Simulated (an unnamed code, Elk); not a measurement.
An Elk input for a self-consistent single point of CrFe3 (Pm-3m, 4 atoms in the cell) (DFT, PBEsol, all-electron FP-LAPW, Elk's shipped species files, default APW+lo basis):

```
tasks
  0

xctype
  22

spinpol
  .true.

reducebf
  0.7

rmtscf
  0.91

nempty
  10

swidth
  0.00367493

maxscl
  100

avec
    6.5740737287    0.0000000000    0.0000000000
    0.0000000000    6.5740737287    0.0000000000
    0.0000000000    0.0000000000    6.5740737287

sppath
  './'

atoms
  2
  'Cr.in'
  1
  0.0000000000  0.0000000000  0.0000000000    0.0 0.0 -3.0
  'Fe.in'
  3
  0.0000000000  0.5000000000  0.5000000000    0.0 0.0 -4.0
  0.5000000000  0.0000000000  0.5000000000    0.0 0.0 -4.0
  0.5000000000  0.5000000000  0.0000000000    0.0 0.0 -4.0

ngridk
  9 9 9
```

Question: Give the unnamed-code input for the same structure, mesh, smearing and functional.

Answer: This is the input that was run; spellings and numerical settings could be chosen otherwise.

Unnamed-code input:
```yaml
crystal:
  lattice:
    - [3.478850, 0.000000, 0.000000]
    - [0.000000, 3.478850, 0.000000]
    - [0.000000, 0.000000, 3.478850]
  atoms:
    - { symbol: Cr, position: [0.000000, 0.000000, 0.000000], spin: 3.0 }
    - { symbol: Fe, position: [0.000000, 0.500000, 0.500000], spin: 4.0 }
    - { symbol: Fe, position: [0.500000, 0.000000, 0.500000], spin: 4.0 }
    - { symbol: Fe, position: [0.500000, 0.500000, 0.000000], spin: 4.0 }
basis:
  ecutwfc: 30.9 Ry
kpoints:
  mp_grid:
    grid: [9, 9, 9]
hamiltonian:
  xc: pbesol
  pseudopotentials:
    paw: { folder: ./paw }
    kind: paw
magnetization:
  spin_polarized: true
scf:
  occupations:
    method: fermi_dirac
    width: 0.0073 Ry
output:
  forces: true
  eigenvalues: true
  stress: true
```

Basis, cutoffs, solver keys and any potentials are the target program's own. This input uses DFT, PBEsol, plane waves, PAW files made with PBE. The width in Ry is rounded to four decimals. Both were run: size of the net moment 0.49 μB/atom in Elk and 0.49 in the unnamed code. Both runs started with all moments parallel and ended ferrimagnetic, with the Cr moment opposite to those of Fe.

On Elk: the starting cell comes from a database of computed structures (which also holds hypothetical and non-ambient phases and stackings), without a prior relaxation at this level. Its lattice was rescaled by a random factor within 2.5 % of one. The magnetic order is the one reached from the typed start; others were not searched systematically. Values depend on the basis (sphere radii, cutoffs, local orbitals), which need not be converged.

On the unnamed code: the starting cell comes from a database of computed structures (which also holds hypothetical and non-ambient phases and stackings), without a prior relaxation at this level. Its lattice was rescaled by a random factor within 2.5 % of one. The magnetic order is the one reached from the typed start; others were not searched systematically. The program warned that a starting moment was not kept.
